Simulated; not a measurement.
Unnamed-code run on TlCl (P1, 2 atoms in the cell): self-consistent single point

Method of the run: PBE, PAW files (plane waves; the unnamed code).

The input file:

Unnamed-code input:
```yaml
# TlCl
crystal:
  lattice:
    - [3.83747000, 0.00000000, 0.00000000]
    - [0.00000000, 3.83747000, 0.00000000]
    - [0.00000000, 0.00000000, 3.83747000]
  atoms:
    - { symbol: Tl, position_ang: [-0.01048397, 0.01293611, 0.00052957] }
    - { symbol: Cl, position_ang: [1.92921897, 1.90579889, 1.91820543] }
kpoints:
  mp_grid: { grid: [7, 7, 7] }
hamiltonian:
  xc: pbe
  pseudopotentials: { paw: { folder: ./paw }, kind: paw }
scf:
  occupations: { method: fixed }
output:
  forces: true
  eigenvalues: true
  stress: true
```

Output, abridged:

```
WARN basis.ecutwfc = 420 eV, the default
WARN dft: RAYON_NUM_THREADS=1 ignored (pool sized by the plan → 1); use --threads N
Pseudopotentials: kind: paw
Pseudopotential: Tl, paw, valence charge 13
Pseudopotential: Cl, paw, valence charge 7
Crystal: 2 atoms, lattice volume = 56.511 Å³
Basis set: ecut = 420 eV, 1141 PW (Γ), exchange–correlation on 54×54×54 points (8 copies of the dense FFT grid, shifted against one another)
Bands: 14, of which v1, the nominal top of the filled ones, is band 10 counted from 1 (9 counted from 0)
Symmetry: 1 space group operations
Space group: P1 (ITA 1), of the structure as read, at distance tolerance 3.8e-5 Å
k-points: 172 of 343 (time reversal used)
Initial density: superposition of atomic densities (chi_scale 0.1, normalization cell, long waves kept (reshape's long-wave potential 0.00 eV rms))
Initial wavefunctions: pseudopotential atomic-orbital guess
Eigensolver: davidson
Functional: x = pbe(κ = 0.804, μ = 0.2195149727645171), c = pbe(β = 0.06672455060314922)
SCF iter   1: F=—  HF=-12528.352707 eV  |F-HF|=—  |Δ(HF+E_count)|=         —  Δρ=4.06e-2  dr2=1.67e0  ethr=3.10e-3  ⟨swp⟩=4.6  Hψ=11858  notcnv=0  defer=265
all-band conjugate gradients solve this SCF's bands
preconditioner: auto → none
SCF iter   2: F=—  HF=-12527.842033 eV  |F-HF|=—  |Δ(HF+E_count)|=   5.11e-1  Δρ=1.55e-2  dr2=2.23e-1  ethr=3.10e-3  ⟨swp⟩=3.0  Hψ=6383  notcnv=0  defer=319
SCF iter   3: F=—  HF=-12527.771341 eV  |F-HF|=—  |Δ(HF+E_count)|=   7.07e-2  Δρ=4.42e-3  dr2=8.10e-3  ethr=1.12e-3  ⟨swp⟩=2.2  Hψ=4624  notcnv=0  defer=334
SCF iter   4: F=—  HF=-12527.772537 eV  |F-HF|=—  |Δ(HF+E_count)|=   1.20e-3  Δρ=1.15e-3  dr2=5.03e-4  ethr=4.05e-5  ⟨swp⟩=2.0  Hψ=3282  notcnv=0  defer=334
SCF iter   5: F=—  HF=-12527.772804 eV  |F-HF|=—  |Δ(HF+E_count)|=   2.67e-4  Δρ=9.99e-5  dr2=3.82e-6  ethr=2.52e-6  ⟨swp⟩=3.0  Hψ=4470  notcnv=0  defer=343
SCF iter   6: F=—  HF=-12527.772776 eV  |F-HF|=—  |Δ(HF+E_count)|=   2.78e-5  Δρ=1.82e-5  dr2=3.03e-7  ethr=1.91e-8  ⟨swp⟩=2.0  Hψ=3959  notcnv=0  defer=162
SCF iter   7: F=-12527.772776 eV  HF=-12527.772776 eV  |F-HF|=3.99e-8  |Δ(HF+E_count)|=   4.46e-8  Δρ=7.08e-6  dr2=4.95e-8  ethr=5.00e-10  ⟨swp⟩=8.6  Hψ=15364  notcnv=0
SCF 1 converged in 7 iterations: F = -12527.772776 eV  dr2 = 4.95e-8
SCF converged after 7 iterations
Free energy (F): -12527.772776 eV
Harris-Foulkes:  -12527.772776 eV  (|F-HF|=3.99e-8)
Internal energy: -12527.772776 eV  (E = F + TS)
E sigma→0 (E₀):  -12527.772776 eV
Fermi energy:    5.094834 eV
--- Per-component energies (eV) ---
  E_band       = -37.433027
  E_kinetic    = 417.630395
  E_local      = -1121.592704  (includes V_loc(G=0)·N_el)
  E_nonlocal   = 347.380154
  E_hartree    = 400.096378
  E_xc         = -294.620753
  E_vxc        = -240.775295  (∫ρ·V_xc dr)
  E_paw        = -10842.404520  (= ΣΔE_a)
  E_vpaw       = -240.265419  (= ΣTr[D̂ρ^β])
  E_aug_tail   = 0.000066  (compensation charges beyond the density's cutoff)
  E_ewald      = -1434.261794
  E_smearing   = -0.000000  (= −TS)
  E_closure    = 0.000000  (closes the sum)
  Σ components = -12527.772776   (vs F -12527.772776, Δ=0.00e0)
--- Forces (eV/Å), atoms counted from 1 ---
  atom   1  Tl     0.00531364    -0.00655159    -0.00026726
  atom   2  Cl    -0.00514788     0.00634966     0.00026062
  max |Σ_I F_I| component: 2.02e-4 eV/Å
--- Stress (GPa, compression-positive) ---
        1.216206      -0.003756      -0.000154
       -0.003756       1.216573       0.000190
       -0.000154       0.000190       1.215507
  P = ⅓ Tr σ = 1.2161 GPa (12.161 kbar)
  The stress holds the Pulay correction. Without it, at fixed plane waves, as pw.x and ABINIT print it: P = 1.2067 GPa
--- Band table (eV; the first three rows and the last of 172) ---
  k-point 0: bands = ["-8.5020", "-4.6684", "-4.6683", "-4.4253", "-4.4253", "-4.4252", "0.7148", "3.7481", "3.7488", "3.7493", "12.9579", "13.0098", "13.0810", "13.1396"]
  k-point 1: bands = ["-8.4575", "-4.6657", "-4.6353", "-4.4406", "-4.4405", "-4.4239", "0.5347", "3.8232", "3.8249", "3.9153", "11.2533", "12.8128", "12.8412", "13.2187"]
  k-point 2: bands = ["-8.3536", "-4.6597", "-4.5635", "-4.4745", "-4.4745", "-4.4208", "0.1561", "4.0017", "4.0028", "4.4044", "9.2163", "12.3021", "12.3064", "13.5338"]
  k-point 171: bands = ["-8.2216", "-4.6026", "-4.5193", "-4.4797", "-4.4699", "-4.4442", "0.2303", "3.4847", "3.9433", "4.7463", "8.4736", "10.6786", "12.2255", "14.6258"]
```

The run converged in 7 iterations.

The starting cell comes from a database of computed structures (which also holds hypothetical and non-ambient phases and stackings), without a prior relaxation at this level. Its atoms were displaced at random from the sites of space group no. 221. Spin-orbit coupling is off. The unnamed code's pressure includes its estimate of the finite-basis (Pulay) stress. Another mesh or the band path of this cell gives a smaller gap, so this value is not converged in the mesh.
